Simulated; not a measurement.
**Quick settings and what they miss: MnCr2Se3S (Cm, 7 atoms in the cell)**

Self-consistent single point.

```
MnCr2Se3S
1.0
    6.66560    -1.82553     0.00000
    6.66560     1.82553     0.00000
   -2.79590     0.00000     5.62189
Mn Cr Se S
1 2 3 1
Direct
  0.00172   0.00172   0.98595
  0.25423   0.25423   0.23903
  0.74048   0.74048   0.76119
  0.87153   0.87153   0.20038
  0.36277   0.36277   0.69395
  0.63077   0.63077   0.30075
  0.13850   0.13850   0.81876
```
Moments meant for the start (each program seeds them in its own way; μB, in the order of the atoms Mn Cr Cr Se Se Se S): 4.0 3.0 3.0 0.0 0.0 0.0 0.0.

Method: LDA (PW92), default PAW files made with PBE (plane waves).

Base settings: basis.ecutwfc = 420 eV; kpoints.mp_grid.grid = 6 6 4; hamiltonian.xc = lda; hamiltonian.pseudopotentials = {kind: paw} (the program's default PAW files); magnetization.spin_polarized = true; scf.occupations.method = fermi_dirac; scf.occupations.width = 0.1 eV.

Tight run (finer mesh or higher cutoff; not a proven limit): basis.ecutwfc: 420 eV → 590 eV; kpoints.mp_grid.grid: 6 6 4 → 9 9 6; scf.convergence.dr2_threshold: default (1e-07 eV) → 1e-09 eV. It gave Fermi level (on the code's own zero) 9.98 eV; pressure -8.52 GPa; largest force (vector length) 0.530 eV/Å; size of the cell's spin moment 1.19 μB.

Quick runs, as changes from the base:
- A: the base itself
- B: basis.ecutwfc: 420 eV → 250 eV; kpoints.mp_grid.grid: 6 6 4 → 1 1 1; scf.occupations.method: fermi_dirac → gaussian; scf.occupations.width: 0.1 eV → 0.136 eV; scf.convergence.dr2_threshold: default (1e-07 eV) → 0.001 eV
- C: basis.ecutwfc: 420 eV → 250 eV; kpoints.mp_grid.grid: 6 6 4 → 3 3 3; hamiltonian.xc: lda → pbesol [PBEsol]

Energies are extrapolated to zero smearing width, which holds to low order in the width alone.

Dashes: energy of C, another energy zero.

† marks runs with another functional, U, potentials or spin treatment: their distance from the tight run is not a convergence error alone.

The count of work is k-points × plane waves × bands × iterations; it is no time. 

Pressures in the table are the program's without its Pulay estimate, at a fixed set of plane waves; the tight run's value above holds the estimate.

The starting cell comes from a database of computed structures (which also holds hypothetical and non-ambient phases and stackings), without a prior relaxation at this level. Its lattice was rescaled by a random factor within 2.5 % of one. The magnetic order is the one reached from the typed start; others were not searched systematically. The start was ferromagnetic, but all runs shown ended ferrimagnetic, with both Cr moments (about 2.5 μB each in the tight run) opposite to that of Mn (about 3.8 μB). In the base run, with a pressure of about -9 GPa the cell is away from its equilibrium volume at this level.

| run | energy less tight (meV/atom) | pressure less tight (GPa) | largest miss in a force vector (eV/Å) | count of work / tight |
|---|---|---|---|---|
| A | 1.6 | -0.04 | 0.006 | 0.18 |
| B | 2069.0 | -33.74 | 1.902 | 0.0011 |
| C† | – | -40.59 | 0.233 | 0.015 |

Among the runs at the tight run's level, the energy misses run from 1.6 to 2069.0 meV/atom.

Left out of this page: 3 runs of the series outside the window shown, repeating another row's setting, or not comparable.

Keys are those of the program.
